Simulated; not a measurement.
Start of a relaxation of (SrTe)5/(BaS)13 rock salt (001) superlattice on BaS:

```xyz
36
Lattice="4.5457 0.0000 0.0000 0.0000 4.5457 0.0000 0.0000 0.0000 59.0012" Properties=species:S:1:pos:R:3 pbc="T T T"
Sr     0.0000     0.0000     0.0000
Te     2.2728     2.2728     0.0000
Sr     2.2728     2.2728     3.4431
Te     0.0000     0.0000     3.4431
Sr     0.0000     0.0000     6.8861
Te     2.2728     2.2728     6.8861
Sr     2.2728     2.2728    10.3291
Te     0.0000     0.0000    10.3291
Sr     0.0000     0.0000    13.7722
Te     2.2728     2.2728    13.7722
Ba     2.2728     2.2728    17.1009
S      0.0000     0.0000    17.1009
Ba     0.0000     0.0000    20.3152
S      2.2728     2.2728    20.3152
Ba     2.2728     2.2728    23.5295
S      0.0000     0.0000    23.5295
Ba     0.0000     0.0000    26.7438
S      2.2728     2.2728    26.7438
Ba     2.2728     2.2728    29.9581
S      0.0000     0.0000    29.9581
Ba     0.0000     0.0000    33.1724
S      2.2728     2.2728    33.1724
Ba     2.2728     2.2728    36.3867
S      0.0000     0.0000    36.3867
Ba     0.0000     0.0000    39.6010
S      2.2728     2.2728    39.6010
Ba     2.2728     2.2728    42.8153
S      0.0000     0.0000    42.8153
Ba     0.0000     0.0000    46.0296
S      2.2728     2.2728    46.0296
Ba     2.2728     2.2728    49.2439
S      0.0000     0.0000    49.2439
Ba     0.0000     0.0000    52.4582
S      2.2728     2.2728    52.4582
Ba     2.2728     2.2728    55.6726
S      0.0000     0.0000    55.6726
```

The numbers are results of PBE (plane waves to 420 eV, PAW), not measurements. Scalar-relativistic, without spin–orbit coupling. Its k-point mesh 5×5×1, Fermi–Dirac width 0.01 eV.

Held fixed: cell quantities a, b, angles; free forces relaxed under 0.02 eV/Å.

What does it relax into, and how much energy is released?

The energy falls by 0.111 eV, and the end has space group P4/mmm, which the start had and the run cannot lower.

```xyz
36
Lattice="4.5457 0.0000 0.0000 0.0000 4.5457 0.0000 0.0000 0.0000 58.8199" Properties=species:S:1:pos:R:3 pbc="T T T"
Sr     0.0000     0.0000    -0.0444
Te     2.2728     2.2728     0.1289
Sr     2.2728     2.2728     3.4899
Te     0.0000     0.0000     3.4333
Sr     0.0000     0.0000     6.8649
Te     2.2728     2.2728     6.8649
Sr     2.2728     2.2728    10.2400
Te     0.0000     0.0000    10.2966
Sr     0.0000     0.0000    13.7743
Te     2.2728     2.2728    13.6009
Ba     2.2728     2.2728    17.0309
S      0.0000     0.0000    16.9497
Ba     0.0000     0.0000    20.1963
S      2.2728     2.2728    20.2207
Ba     2.2728     2.2728    23.4233
S      0.0000     0.0000    23.4159
Ba     0.0000     0.0000    26.6337
S      2.2728     2.2728    26.6360
Ba     2.2728     2.2728    29.8484
S      0.0000     0.0000    29.8477
Ba     0.0000     0.0000    33.0615
S      2.2728     2.2728    33.0617
Ba     2.2728     2.2728    36.2749
S      0.0000     0.0000    36.2749
Ba     0.0000     0.0000    39.4883
S      2.2728     2.2728    39.4881
Ba     2.2728     2.2728    42.7014
S      0.0000     0.0000    42.7021
Ba     0.0000     0.0000    45.9161
S      2.2728     2.2728    45.9138
Ba     2.2728     2.2728    49.1265
S      0.0000     0.0000    49.1339
Ba     0.0000     0.0000    52.3535
S      2.2728     2.2728    52.3291
Ba     2.2728     2.2728    55.5189
S      0.0000     0.0000    55.6001
```
